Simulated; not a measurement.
Start from ZnSe in the zinc blende structure (space group F-43m, No. 216).

```
ZnSe
1.0
    0.00000     2.86650     2.86650
    2.86650     0.00000     2.86650
    2.86650     2.86650     0.00000
Se Zn
1 1
Direct
  0.75000   0.75000   0.75000
  0.00000   0.00000   0.00000
```

Method: PBE (plane waves to 420 eV, PAW, without spin-orbit coupling).

Before the change:

| Quantity | Result |
|---|---|
| Gap character | direct at Γ |

Modification: 0.236 electrons added to each cell, a density of 5.0×10^21 cm⁻³, with a uniform compensating background at fixed cell and a 300 K Fermi–Dirac width.

Problem. What happens to the Fermi level from band edge and gap character?

Solution. The Fermi level relative to the doped band's edge (positive inside the band; to 0.05 eV) comes out as +1.85 eV; the gap character remains direct at Γ.

Carriers are added with a uniform compensating background; total energy and stress of such cells depend on the potential's zero and are not compared. Each relaxation kept the symmetry of its starting cell; stability was not tested.

The program is an electronic-structure code.
